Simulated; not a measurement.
Step 1 of the relaxation of Be on the Si site + 1 H in silicon, charge −1: positions (Å) and forces (eV/Å). Level of theory: PBE, PAW (plane waves to 420 eV). 2×2×2 shifted k-points, no spin polarisation. The relaxation began from the geometry relaxed at the charge before, with small random moves. Other starts of this defect can end lower.

```
65
Lattice="10.9400 0.0000 0.0000 0.0000 10.9400 0.0000 0.0000 0.0000 10.9400" Properties=species:S:1:pos:R:3:forces:R:3 pbc="T T T"
Be    -0.0351    -0.0163     0.0109    0.1861   -0.4378   -0.2488
Si    -0.0590     2.7923     2.6897    0.4361   -0.0988    0.3013
Si     1.0587     1.4979     1.0470    0.0877    0.0109    0.1330
Si     1.3742     4.1057     4.0890   -0.2716    0.0019   -0.1273
Si     2.9106    -0.1483     2.9179    0.0705   -0.1151   -0.0018
Si     2.7366     2.7972    -0.0083   -0.3933   -0.1176   -0.2548
Si     4.1779     1.3738     4.1836    0.0538    0.1044   -0.0457
Si     4.0879     4.1119     1.3673    0.1310    0.1629    0.1430
Si    -0.0101     0.0414     5.4762    0.0246   -0.1005    0.0501
Si    -0.0662     2.7206     8.2227    0.1503    0.0063    0.0891
Si     1.3601     1.3855     6.8619    0.0340    0.0365    0.0367
Si     1.3400     4.1400     9.5379    0.0750   -0.0727   -0.0331
Si     2.7309     0.0058     8.2316   -0.2878   -0.3005   -0.0326
Si     2.7232     2.7400     5.4691    0.0317   -0.0421    0.0924
Si     4.0771     1.3886     9.5694    0.1007    0.1227    0.0440
Si     4.0981     4.1188     6.8322   -0.0540   -0.0304   -0.0073
Si    -0.0100     5.5100    -0.0096   -0.0382   -0.1948    0.0513
Si    -0.0308     8.2041     2.6740    0.0113    0.0408    0.5067
Si     1.3640     6.8483     1.3688    0.1268    0.0531   -0.1798
Si     1.3176     9.5513     4.1279   -0.0757   -0.0468   -0.1539
Si     2.7281     5.4905     2.7349    0.0414   -0.0888   -0.0136
Si     2.6706     8.2367    -0.0514    0.4508   -0.2409    0.2131
Si     4.0995     6.8473     4.1008   -0.0292    0.1517   -0.0284
Si     4.1274     9.5581     1.3152   -0.1482   -0.1099    0.0186
Si     0.0041     5.4808     5.4668    0.0627   -0.1630   -0.0468
Si     0.0136     8.2062     8.2246    0.2709    0.4171   -0.0546
Si     1.3572     6.8476     6.8304   -0.0074    0.1086    0.0288
Si     1.3104     9.6493     9.6501   -0.5409    0.4046   -0.2439
Si     2.7391     5.5059     8.1887   -0.0882   -0.1493    0.0088
Si     2.7328     8.2234     5.4751    0.0192   -0.1122    0.0682
Si     4.0992     6.8468     9.5764   -0.0474    0.1830    0.1091
Si     4.0984     9.5852     6.8601    0.0127    0.1962   -0.0966
Si     5.4727     0.0400    -0.0146    0.0305   -0.0414    0.0127
Si     5.4753     2.7428     2.7203   -0.0018   -0.1222    0.0689
Si     6.8571     1.3793     1.3532    0.1285    0.1088   -0.0268
Si     6.8331     4.1104     4.1006   -0.0333    0.1348   -0.0650
Si     8.2535    -0.0186     2.6691   -0.2330   -0.1565    0.3856
Si     8.2384     2.7218    -0.0604   -0.3381    0.1947    0.2355
Si     9.5685     1.3782     4.0785   -0.1523    0.0737   -0.0995
Si     9.5361     4.1350     1.3484   -0.1778    0.2029   -0.2253
Si     5.5252     0.0029     5.5314    0.0114   -0.2318   -0.0796
Si     5.4592     2.7505     8.2080    0.0476   -0.0605   -0.0737
Si     6.8721     1.3763     6.8757    0.0894    0.0417    0.1621
Si     6.8289     4.1102     9.5663    0.0869    0.0400    0.0729
Si     8.2466     0.0336     8.2835    0.0064    0.0929   -0.5018
Si     8.2008     2.7520     5.4666    0.0569   -0.1590   -0.0253
Si     9.6457     1.2931     9.6826    0.3696    0.0838   -0.0597
Si     9.5692     4.1138     6.8270   -0.0137    0.0618    0.0742
Si     5.4599     5.4756     0.0003    0.0763   -0.0398    0.0114
Si     5.4785     8.2181     2.7381    0.0050   -0.0738   -0.0695
Si     6.8384     6.8489     1.3523   -0.0066    0.1723   -0.0880
Si     6.8549     9.5871     4.0949    0.0841    0.2830   -0.1028
Si     8.1978     5.5047     2.7382   -0.0609   -0.1152   -0.0117
Si     8.2011     8.2526    -0.0158    0.2958   -0.1615    0.5132
Si     9.5849     6.8481     4.1051    0.0203    0.0995   -0.0586
Si     9.6698     9.6233     1.3056   -0.2856    0.2258   -0.4891
Si     5.4633     5.4886     5.4691    0.1028   -0.0554    0.0155
Si     5.4699     8.2306     8.2144    0.0475   -0.1290    0.0413
Si     6.8367     6.8607     6.8374   -0.0163    0.0584   -0.0352
Si     6.8529     9.6024     9.5691   -0.3017   -0.0381   -0.0024
Si     8.1969     5.4905     8.1994    0.0364   -0.1164    0.0027
Si     8.2137     8.2278     5.4680    0.0041   -0.0596    0.0179
Si     9.5638     6.8642     9.5617   -0.1731    0.0161    0.0295
Si     9.5717     9.5921     6.8510    0.0289   -0.0196    0.1557
H      2.1932     1.0522     2.2182   -0.1296    0.1100   -0.1106
```

The cell's energy here lies 0.16 eV above the relaxed end, reached after 4 steps.
